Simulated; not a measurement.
zinc blende GaSb, (001) cell, strained to InP -2.0% (held in plane at the lattice of InP strained by -2 %): strain -6.01 and -6.01 % in plane, +4.97 % along the normal after relaxing.

```yaml
crystal:
  lattice:
    - [4.13046, 0.00000, 0.00000]
    - [0.00000, 4.13046, 0.00000]
    - [0.00000, 0.00000, 6.52410]
  atoms:
    - { symbol: Ga, position: [0.00000, 0.00000, 0.00000] }
    - { symbol: Sb, position: [0.50000, 0.00000, 0.25000] }
    - { symbol: Ga, position: [0.50000, 0.50000, 0.50000] }
    - { symbol: Sb, position: [0.00000, 0.50000, 0.75000] }
```

Values marked by level come from PBE (plane waves to 420 eV, PAW); r2SCAN (plane waves to 500 eV, PAW); HSE06 (plane waves to 420 eV, PAW). Geometries and values that name no level are of the first. Scalar-relativistic, without spin–orbit coupling; with elements this heavy it can move edges by tenths of an eV. Its k-point mesh 8×8×5, Fermi–Dirac width 0.01 eV. HSE06 ran on meshes of its own (5×5×3); its edges and gaps are taken over the mesh and over extra points off it, mostly where PBE has its edges.

All levels ran on one geometry.

| level | mesh | gap (eV) | valence edge over the mean potential (eV) | conduction edge (eV) |
|---|---|---|---|---|
| PBE | 8×8×5 | under 0.05 | – | – |
| r2SCAN | 8×8×5 | 0.30 | 2.91 | 3.21 |
| HSE06 | 5×5×3 | 0.67 | 2.76 | 3.43 |
